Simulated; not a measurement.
Base system: ZnS in the zinc blende structure (space group F-43m, No. 216; a = 5.443 Å).

(Cell as relaxed with PBE.)

Levels (PAW): PBE (420 eV, no spin-orbit coupling); PBEsol (420 eV, spin-orbit coupling left out).

Each level relaxes its own structure.

| base | PBE | PBEsol |
|---|---|---|
| volume per atom | 20.16 Å³ | 19.21 Å³ |
| lattice parameter a | 5.443 Å | 5.357 Å |
| band gap | 2.02 eV | 2.09 eV |

Perturbation: hydrostatic tension (pressure −2 GPa).

```csv
quantity,PBE,PBEsol
lattice parameter a,5.499 Å,…
"valley order (the lowest conduction-band minima on the path, energy above the VBM, named in the base's zone)",Γ 1.88 eV; L along ⟨111⟩ 3.20 eV; X along ⟨100⟩ 3.52 eV,…
```

Question: Given the PBE results, estimate those of PBEsol.

Answer: 
- lattice parameter a, PBEsol: 5.404 Å
- valley order (the lowest conduction-band minima on the path, energy above the VBM, named in the base's zone), PBEsol: Γ 1.97 eV; L along ⟨111⟩ 3.19 eV; X along ⟨100⟩ 3.23 eV

PBE's lattice parameter a lies 0.095 Å above PBEsol's (1.8 %); both order the valleys alike. Neither level is exact; PBEsol is the comparison here, not a measurement.

Load acts through the strain it causes; cell and atoms are relaxed under it. No phonon test of stability was made.
